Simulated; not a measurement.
Cell and atoms of amorphous Si64H8 on silicon (001): Atoms 1 to 72 are the crystal's; the lateral cell is the crystal's, and c was relaxed.

```
CELL_PARAMETERS angstrom
     10.94000     0.00000     0.00000
      0.00000    10.94000     0.00000
      0.00000     0.00000    25.18278
ATOMIC_POSITIONS crystal
  Si 0.13858 0.13372 0.02200
  Si 0.38425 0.37610 0.01983
  Si 0.12978 0.61403 0.00995
  Si 0.37479 0.87875 0.01160
  Si 0.61735 0.12865 0.00876
  Si 0.88693 0.37018 0.00423
  Si 0.62339 0.61734 0.00587
  Si 0.88644 0.89946 0.01171
  Si 0.99593 0.25225 0.06826
  Si 0.25790 0.99880 0.07074
  Si 0.00492 0.75287 0.06123
  Si 0.25911 0.50967 0.06924
  Si 0.50472 0.24706 0.07047
  Si 0.74334 0.00569 0.06351
  Si 0.50329 0.74867 0.06231
  Si 0.76757 0.50932 0.05920
  Si 0.12631 0.38218 0.11976
  Si 0.37827 0.12694 0.12470
  Si 0.12392 0.87585 0.11951
  Si 0.37962 0.63599 0.12186
  Si 0.63483 0.38506 0.11586
  Si 0.86798 0.12804 0.12018
  Si 0.62356 0.87689 0.11815
  Si 0.87949 0.63480 0.11825
  Si 0.99664 0.00310 0.17263
  Si 0.24915 0.25664 0.17513
  Si 0.00330 0.51015 0.17378
  Si 0.25115 0.75881 0.17493
  Si 0.50339 0.00203 0.17621
  Si 0.75046 0.25981 0.17380
  Si 0.50591 0.50630 0.17191
  Si 0.75088 0.75622 0.17332
  Si 0.11958 0.13080 0.22700
  Si 0.37731 0.38552 0.22724
  Si 0.12732 0.63472 0.22882
  Si 0.37206 0.88369 0.22965
  Si 0.62413 0.13611 0.22834
  Si 0.87710 0.38378 0.22753
  Si 0.62548 0.63077 0.22757
  Si 0.87260 0.88304 0.22879
  Si 0.99889 0.25749 0.28255
  Si 0.24449 0.01088 0.28242
  Si 0.00065 0.75948 0.28272
  Si 0.25242 0.51024 0.28261
  Si 0.49877 0.26154 0.28330
  Si 0.74820 0.01281 0.28263
  Si 0.49672 0.75545 0.28110
  Si 0.75001 0.50570 0.28193
  Si 0.12687 0.38328 0.33545
  Si 0.36540 0.14121 0.33539
  Si 0.12067 0.88830 0.33814
  Si 0.37502 0.63543 0.33832
  Si 0.62550 0.38534 0.33896
  Si 0.86977 0.13921 0.33866
  Si 0.61618 0.88697 0.33296
  Si 0.87441 0.63183 0.33441
  Si 0.99715 0.01877 0.39274
  Si 0.24841 0.26580 0.39402
  Si 0.99647 0.50285 0.38900
  Si 0.24766 0.76332 0.39138
  Si 0.48737 0.01271 0.38637
  Si 0.74721 0.26237 0.39725
  Si 0.50364 0.51371 0.39326
  Si 0.74627 0.76169 0.38339
  Si 0.10314 0.16160 0.44676
  Si 0.38543 0.38604 0.44828
  Si 0.11600 0.63644 0.44000
  Si 0.36428 0.89658 0.44528
  Si 0.61069 0.12755 0.44390
  Si 0.88239 0.38495 0.45131
  Si 0.63072 0.64435 0.44340
  Si 0.86298 0.88602 0.43938
  Si 0.95281 0.50878 0.74715
  Si 0.00558 0.04267 0.96217
  Si 0.63364 0.68769 0.91544
  Si 0.95153 0.72209 0.48350
  Si 0.97454 0.77572 0.57151
  Si 0.16203 0.05824 0.86265
  Si 0.37363 0.23439 0.82918
  Si 0.14256 0.50857 0.87515
  Si 0.09720 0.78981 0.82509
  Si 0.34749 0.14612 0.55658
  Si 0.10584 0.87749 0.91126
  Si 0.49382 0.24959 0.50237
  Si 0.23308 0.28181 0.97165
  Si 0.03186 0.02636 0.64508
  Si 0.73101 0.97146 0.70286
  Si 0.53576 0.80817 0.48935
  Si 0.07396 0.43014 0.95720
  Si 0.49783 0.52988 0.88570
  Si 0.31851 0.68137 0.73316
  Si 0.31267 0.64084 0.88491
  Si 0.25845 0.83465 0.62525
  Si 0.68802 0.26883 0.79255
  Si 0.83999 0.64723 0.89886
  Si 0.54783 0.43613 0.96571
  Si 0.88196 0.84928 0.92170
  Si 0.37266 0.47290 0.74928
  Si 0.78693 0.18815 0.87069
  Si 0.83388 0.09734 0.64129
  Si 0.00651 0.20619 0.89527
  Si 0.71536 0.28260 0.95692
  Si 0.93739 0.15521 0.79006
  Si 0.59910 0.12920 0.72879
  Si 0.22536 0.38179 0.80844
  Si 0.69961 0.00247 0.57947
  Si 0.32278 0.18423 0.64883
  Si 0.06425 0.31151 0.75663
  Si 0.47691 0.01684 0.95510
  Si 0.64347 0.83676 0.63654
  Si 0.43751 0.82436 0.67427
  Si 0.57867 0.89195 0.89144
  Si 0.10886 0.62760 0.70538
  Si 0.69606 0.96017 0.48886
  Si 0.98204 0.60690 0.83065
  Si 0.09623 0.84802 0.69035
  Si 0.32814 0.14735 0.91144
  Si 0.02364 0.95094 0.77326
  Si 0.41453 0.03099 0.70870
  Si 0.12525 0.66795 0.61683
  Si 0.79340 0.57543 0.50183
  Si 0.22848 0.02750 0.49856
  Si 0.55810 0.16166 0.58351
  Si 0.30884 0.78648 0.81526
  Si 0.76392 0.97332 0.86367
  Si 0.14807 0.15533 0.70308
  Si 0.61090 0.27689 0.65920
  Si 0.24583 0.75376 0.95958
  Si 0.81752 0.88937 0.77889
  Si 0.78352 0.68231 0.59505
  Si 0.81931 0.31430 0.63625
  Si 0.51567 0.39623 0.81221
  Si 0.27341 0.07540 0.77656
  Si 0.12219 0.94146 0.56931
  Si 0.41941 0.37304 0.66756
  Si 0.83874 0.32655 0.72907
  H  0.31381 0.46105 0.48673
  H  0.49286 0.87923 0.84450
  H  0.18272 0.56873 0.48262
  H  0.38897 0.45843 0.62240
  H  0.87885 0.57214 0.94626
  H  0.78846 0.75413 0.78184
  H  0.81361 0.59018 0.63775
  H  0.50788 0.77268 0.54597
```

Method: PBE, scalar-relativistic without spin-orbit coupling (plane waves to 420 eV, PAW).

The film was packed at random, melted and quenched on the CHGNet potential while the crystal's atoms were held, annealed with the faces free, and all was then relaxed with DFT. The hot cell started wider than the set density and was brought back towards it in steps. It is the lowest in DFT energy of 4 quenches. It is a model cell: composition and starting density were chosen by hand. No dispersion term was used.

Neighbours within Si-Si 2.70 Å, Si-H 1.72 Å, H-H 0.90 Å count as bonded.

**Question.** Which bonds join crystal and film, and how many per nm² of interface (two interfaces a cell)?

**Answer.** Si-Si: 28 (11.7 per nm²), Si-H: 2 (0.8 per nm²).

**Question.** Give the coordination and bond lengths of the film's atoms.

**Answer.** 
The mean coordination of Si comes out as 4.00 (4 with 3, 56 with 4, 4 with 5), the mean coordination of H is 1.00 (8 with 1) and the mean Si-Si bond comes out as 2.395 Å (spread 0.068 Å). The mean Si-H bond comes out as 1.512 Å (spread 0.003 Å) and the bond angle at Si comes out as mean 107.5°, spread 17.3°.
